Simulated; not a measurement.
```yaml
crystal:
  lattice:
    - [9.52611, 0.01627, -0.87132]
    - [0.01057, 8.89092, -0.01571]
    - [0.42814, -0.00720, 5.36763]
  atoms:
    - { symbol: Si, position: [0.12290, 0.25100, 0.66204] }
    - { symbol: Si, position: [0.11100, 0.73378, 0.68319] }
    - { symbol: Ti, position: [0.62163, 0.25397, 0.67304] }
    - { symbol: Ti, position: [0.63391, 0.72382, 0.64879] }
    - { symbol: Ti, position: [0.37737, 0.24833, 0.31997] }
    - { symbol: Ti, position: [0.36115, 0.76900, 0.32628] }
    - { symbol: Si, position: [0.87007, 0.26011, 0.34422] }
    - { symbol: Ti, position: [0.88260, 0.75337, 0.31029] }
    - { symbol: Ti, position: [0.36620, 0.50193, 0.82940] }
    - { symbol: Ti, position: [0.36013, 0.98704, 0.81778] }
    - { symbol: Si, position: [0.87755, 0.49201, 0.85085] }
    - { symbol: Ti, position: [0.87957, 0.00506, 0.81528] }
    - { symbol: Si, position: [0.11592, 0.02444, 0.16945] }
    - { symbol: Ti, position: [0.12493, 0.49256, 0.18099] }
    - { symbol: Ti, position: [0.63606, 0.00467, 0.15622] }
    - { symbol: Si, position: [0.63093, 0.49678, 0.15247] }
    - { symbol: O, position: [0.05048, 0.12326, 0.88829] }
    - { symbol: O, position: [0.02888, 0.61103, 0.88882] }
    - { symbol: O, position: [0.53789, 0.11515, 0.87847] }
    - { symbol: O, position: [0.54690, 0.60679, 0.89848] }
    - { symbol: O, position: [0.47588, 0.38566, 0.12059] }
    - { symbol: O, position: [0.45995, 0.88470, 0.11111] }
    - { symbol: O, position: [0.95030, 0.38332, 0.12090] }
    - { symbol: O, position: [0.97391, 0.90557, 0.12618] }
    - { symbol: O, position: [0.45761, 0.36833, 0.61144] }
    - { symbol: O, position: [0.45969, 0.85603, 0.61287] }
    - { symbol: O, position: [0.96032, 0.36294, 0.62770] }
    - { symbol: O, position: [0.97100, 0.85535, 0.62867] }
    - { symbol: O, position: [0.03515, 0.14727, 0.38783] }
    - { symbol: O, position: [0.04885, 0.64139, 0.40635] }
    - { symbol: O, position: [0.53596, 0.13093, 0.38610] }
    - { symbol: O, position: [0.55574, 0.62032, 0.37221] }
    - { symbol: O, position: [0.20357, 0.37409, 0.88444] }
    - { symbol: O, position: [0.20070, 0.86732, 0.85980] }
    - { symbol: O, position: [0.71751, 0.39315, 0.88513] }
    - { symbol: O, position: [0.72047, 0.88865, 0.88387] }
    - { symbol: O, position: [0.27529, 0.11033, 0.12216] }
    - { symbol: O, position: [0.28799, 0.60663, 0.12403] }
    - { symbol: O, position: [0.79712, 0.13017, 0.12476] }
    - { symbol: O, position: [0.78994, 0.60582, 0.11223] }
    - { symbol: O, position: [0.27545, 0.14134, 0.62593] }
    - { symbol: O, position: [0.27137, 0.64154, 0.63044] }
    - { symbol: O, position: [0.79661, 0.14658, 0.59330] }
    - { symbol: O, position: [0.80182, 0.61772, 0.63303] }
    - { symbol: O, position: [0.20111, 0.36160, 0.41110] }
    - { symbol: O, position: [0.20469, 0.88723, 0.35196] }
    - { symbol: O, position: [0.71518, 0.36866, 0.36420] }
    - { symbol: O, position: [0.72076, 0.86323, 0.38735] }
```

Computed with PBE (plane waves to 420 eV, PAW). Scalar-relativistic, without spin–orbit coupling; the runs are not spin-polarised; PBE gaps are too small against experiment. Its k-point mesh 2×2×4, Fermi–Dirac width 0.01 eV.

### Question
Give the composition and order of this alloy cell, and its volume, bond lengths and gap.

### Answer
A 48-atom cell of (Ti,Si)O2 started in the monoclinic (baddeleyite) structure, site fractions Ti 0.625, Si 0.375, short-range order +0.01 in the first shell of the mixed sites (0 is random, a negative value favours unlike neighbours), space group P1 at the end.
The volume per atom is 9.54 Å³ and the O–Ti bonds comes out as 1.980 Å on average, from 1.826 to 2.291 (60). The O–Si bonds is 1.813 Å on average, from 1.729 to 1.969 (34) and the check of the structure type is not passed: over a tenth of the atoms count other neighbours than the ideal type within 1.2 times their shortest bond (scaled by covalent radii), so no mixing enthalpy is given. The PBE gap over the mesh and listed points off it is 2.45 eV.
